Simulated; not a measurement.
Cell and atoms of amorphous In₉Ga₉Zn₉O₃₅F: The frame is taken from the quench, at a set temperature of 300 K (mean kinetic temperature of the stretch 345 K), run with the CHGNet potential and a short-range wall. O and F atoms were pushed apart under 1.9 Å during the dynamics, to hinder bonds among them. The volume is set by the preparation, not predicted. It is a model cell: composition and starting density were chosen by hand, and all elements were melted together. Formal charges leave 1 electron over. The stretch lasted under a few ps.

```xyz
63
Lattice="9.2656 0.0000 0.0000 0.0000 9.2656 0.0000 0.0000 0.0000 9.2656" Properties=species:S:1:pos:R:3 pbc="T T T"
In     2.2912     3.1242     2.9792
In     1.5897     6.6780     1.8765
In     4.3278     4.0486     5.0679
In     5.2182     6.2293     7.8396
In     5.7732     7.0325     4.3294
In     8.9471     1.8660     1.5217
In     7.0593     1.3353     4.9700
In     1.4938     7.4836     8.0297
In     8.4637     5.2088     9.1514
Ga     2.5622     7.2737     5.1639
Ga     9.1226     1.7657     7.0578
Ga     5.5061     0.2159     7.1116
Ga     5.4250     1.9368     2.0076
Ga     0.7643     0.0797     4.2957
Ga     8.2107     4.8929     3.0804
Ga     4.6175     8.0932     0.9884
Ga     2.8209     4.3753     0.1659
Ga     0.7432     4.4948     5.6192
Zn     8.4084     7.2468     5.8613
Zn     7.6554     8.5966     8.5478
Zn     7.2598     4.4740     6.2292
Zn     3.9207     0.3554     3.9104
Zn     5.0060     4.9470     1.8415
Zn     2.6807     1.6692     6.6417
Zn     7.8551     8.1058     2.2775
Zn     2.4280     0.9463     0.2272
Zn     5.2548     3.1533     8.1582
O      8.6484     6.3788     1.9373
O      2.3922     3.3732     5.6320
O      1.6682     7.8516     3.6108
O      8.3686     5.4211     5.0289
O      4.4695     6.2971     0.5800
O      8.5923     9.1975     0.7764
O      6.4274     6.9587     6.2986
O      4.0127     6.1075     4.9191
O      9.1809     1.5478     5.2159
O      1.2999     0.8838     7.8332
O      7.3846     0.8927     7.2377
O      2.9453     4.9458     2.1174
O      8.3218     3.8088     1.4592
O      5.3311     0.0417     5.2480
O      2.4894     0.0975     5.2316
O      8.6031     6.9646     7.9046
O      2.0381     2.7687     0.8119
O      6.7525     4.7454     8.1370
O      6.0568     2.9689     5.9437
O      0.6522     4.2443     3.7145
O      5.0925     3.3148     0.8356
O      7.0019     1.6659     2.7913
O      4.2668     2.4841     3.5589
O      4.2813     1.4654     7.6901
O      5.8804     7.8803     2.4062
O      1.2296     1.2542     2.8640
O      1.4045     5.6409     9.1759
O      2.4321     8.2268     0.6439
O      4.0764     0.5081     1.8503
O      1.3750     6.3713     6.1475
O      3.8017     4.5162     7.7637
O      6.2276     5.0869     3.2681
O      9.1184     3.6060     7.0986
O      8.2494     8.5383     4.2426
O      5.7177     8.3287     8.5825
F      3.5559     7.7519     7.1756
```

Calculation: PBE, scalar-relativistic without spin-orbit coupling (plane waves to 420 eV, PAW). Sampling: the zone centre alone; Fermi-Dirac width 0.02 eV; collinear spin, started from a total moment of 1 μB (the moments died out). One k-point is coarse where levels lie close to the Fermi energy, as here: forces can move by some tenths of an eV/Å on a denser mesh.

### Question
What static pressure (without the ions' kinetic part) does the frame have on this sampling and cutoff?

### Answer
2.24 GPa

### Question
Give the forces on the atoms.

### Answer

```json
[
 {"atom": "In1", "Fx": "-1.05", "Fy": "-0.84", "Fz": "0.18"},
 {"atom": "In2", "Fx": "-0.11", "Fy": "-0.36", "Fz": "0.43"},
 {"atom": "In3", "Fx": "0.62", "Fy": "-0.97", "Fz": "0.59"},
 {"atom": "In4", "Fx": "-0.60", "Fy": "-0.16", "Fz": "0.41"},
 {"atom": "In5", "Fx": "0.77", "Fy": "0.28", "Fz": "-0.70"},
 {"atom": "In6", "Fx": "-0.24", "Fy": "-0.60", "Fz": "0.82"},
 {"atom": "In7", "Fx": "0.41", "Fy": "-0.38", "Fz": "-1.77"},
 {"atom": "In8", "Fx": "-0.02", "Fy": "0.02", "Fz": "0.73"},
 {"atom": "In9", "Fx": "1.02", "Fy": "-0.28", "Fz": "0.33"},
 {"atom": "Ga10", "Fx": "1.01", "Fy": "0.74", "Fz": "-0.61"},
 {"atom": "Ga11", "Fx": "-0.13", "Fy": "-0.16", "Fz": "0.07"},
 {"atom": "Ga12", "Fx": "-0.86", "Fy": "-0.04", "Fz": "0.17"},
 {"atom": "Ga13", "Fx": "-1.61", "Fy": "0.26", "Fz": "0.25"},
 {"atom": "Ga14", "Fx": "-0.27", "Fy": "1.64", "Fz": "-0.78"},
 {"atom": "Ga15", "Fx": "-0.22", "Fy": "-0.06", "Fz": "0.12"},
 {"atom": "Ga16", "Fx": "-0.17", "Fy": "0.73", "Fz": "0.44"},
 {"atom": "Ga17", "Fx": "0.11", "Fy": "0.12", "Fz": "-0.41"},
 {"atom": "Ga18", "Fx": "1.02", "Fy": "-0.36", "Fz": "-0.35"},
 {"atom": "Zn19", "Fx": "-0.20", "Fy": "-0.30", "Fz": "-0.13"},
 {"atom": "Zn20", "Fx": "0.43", "Fy": "-0.23", "Fz": "-0.08"},
 {"atom": "Zn21", "Fx": "-0.11", "Fy": "-0.33", "Fz": "0.66"},
 {"atom": "Zn22", "Fx": "-0.35", "Fy": "0.96", "Fz": "-0.68"},
 {"atom": "Zn23", "Fx": "0.35", "Fy": "0.53", "Fz": "0.21"},
 {"atom": "Zn24", "Fx": "0.03", "Fy": "0.04", "Fz": "-0.87"},
 {"atom": "Zn25", "Fx": "-0.43", "Fy": "0.69", "Fz": "0.11"},
 {"atom": "Zn26", "Fx": "0.35", "Fy": "-0.13", "Fz": "1.00"},
 {"atom": "Zn27", "Fx": "0.23", "Fy": "0.03", "Fz": "-0.32"},
 {"atom": "O28", "Fx": "0.70", "Fy": "-0.26", "Fz": "-0.42"},
 {"atom": "O29", "Fx": "-0.01", "Fy": "-0.08", "Fz": "-0.51"},
 {"atom": "O30", "Fx": "0.54", "Fy": "-2.17", "Fz": "-1.01"},
 {"atom": "O31", "Fx": "-0.75", "Fy": "0.35", "Fz": "0.19"},
 {"atom": "O32", "Fx": "0.12", "Fy": "0.15", "Fz": "-0.83"},
 {"atom": "O33", "Fx": "0.30", "Fy": "0.60", "Fz": "0.82"},
 {"atom": "O34", "Fx": "-0.13", "Fy": "0.03", "Fz": "-0.69"},
 {"atom": "O35", "Fx": "-0.59", "Fy": "0.38", "Fz": "-0.24"},
 {"atom": "O36", "Fx": "-0.30", "Fy": "0.16", "Fz": "0.37"},
 {"atom": "O37", "Fx": "-0.36", "Fy": "-0.67", "Fz": "0.01"},
 {"atom": "O38", "Fx": "-0.02", "Fy": "-0.32", "Fz": "0.14"},
 {"atom": "O39", "Fx": "0.04", "Fy": "0.44", "Fz": "-0.21"},
 {"atom": "O40", "Fx": "-0.09", "Fy": "-0.10", "Fz": "-0.42"},
 {"atom": "O41", "Fx": "0.67", "Fy": "-0.21", "Fz": "-0.22"},
 {"atom": "O42", "Fx": "0.14", "Fy": "-0.18", "Fz": "0.97"},
 {"atom": "O43", "Fx": "0.78", "Fy": "1.37", "Fz": "-0.04"},
 {"atom": "O44", "Fx": "-0.17", "Fy": "-0.11", "Fz": "-0.69"},
 {"atom": "O45", "Fx": "-0.98", "Fy": "-0.36", "Fz": "-0.27"},
 {"atom": "O46", "Fx": "-0.65", "Fy": "1.02", "Fz": "-0.23"},
 {"atom": "O47", "Fx": "0.50", "Fy": "-0.28", "Fz": "-0.27"},
 {"atom": "O48", "Fx": "0.01", "Fy": "-0.97", "Fz": "-0.09"},
 {"atom": "O49", "Fx": "1.09", "Fy": "-0.34", "Fz": "0.61"},
 {"atom": "O50", "Fx": "-0.22", "Fy": "0.15", "Fz": "0.15"},
 {"atom": "O51", "Fx": "0.04", "Fy": "0.01", "Fz": "0.61"},
 {"atom": "O52", "Fx": "0.23", "Fy": "-0.03", "Fz": "0.61"},
 {"atom": "O53", "Fx": "-0.53", "Fy": "0.07", "Fz": "-0.43"},
 {"atom": "O54", "Fx": "-0.33", "Fy": "-0.17", "Fz": "0.19"},
 {"atom": "O55", "Fx": "0.00", "Fy": "0.06", "Fz": "-1.26"},
 {"atom": "O56", "Fx": "0.90", "Fy": "0.19", "Fz": "-0.40"},
 {"atom": "O57", "Fx": "-0.95", "Fy": "-0.35", "Fz": "0.70"},
 {"atom": "O58", "Fx": "0.27", "Fy": "0.21", "Fz": "0.49"},
 {"atom": "O59", "Fx": "0.74", "Fy": "0.11", "Fz": "1.11"},
 {"atom": "O60", "Fx": "-0.08", "Fy": "0.92", "Fz": "0.25"},
 {"atom": "O61", "Fx": "-0.08", "Fy": "-0.34", "Fz": "0.73"},
 {"atom": "O62", "Fx": "-0.41", "Fy": "0.14", "Fz": "0.66"},
 {"atom": "F63", "Fx": "-0.41", "Fy": "-0.25", "Fz": "-0.18"}
]
```
(forces in eV/Å)
